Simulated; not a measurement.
A 72-atom cell of Zn(O,S) started in the wurtzite structure, site fractions O 0.917, S 0.083, short-range order +0.09 among the nearest mixed sites of the first mixed sublattice (0 is random, a negative value favours unlike neighbours), space group Cm at the end. The mixed sublattice has 36 sites.

The mixing enthalpy is taken against the end members in the wurtzite type (which need not be the stable form of ZnS), relaxed in the same cell and mesh.

These are PBE (plane waves to 420 eV, PAW) values and carry that method's errors. No spin–orbit coupling; PBE gaps are too small against experiment. Its k-point mesh 2×2×2, Fermi–Dirac width 0.01 eV.

| cell | energy at zero smearing (eV) |
|---|---|
| ZnO | -139926.431 |
| ZnS | -152018.179 |
| Zn12O11S | -140931.925 |

Task: Work out the mixing enthalpy per mixed site and the interaction parameter Ω of a regular solution.

Result: With x = 3/36 of the second end member, ΔH = [-140931.925 − 33/36 × (-139926.431) − 3/36 × (-152018.179)] / 36 = 59.8 meV against the separate end members. Ω = ΔH / x(1 − x) = 783 meV.
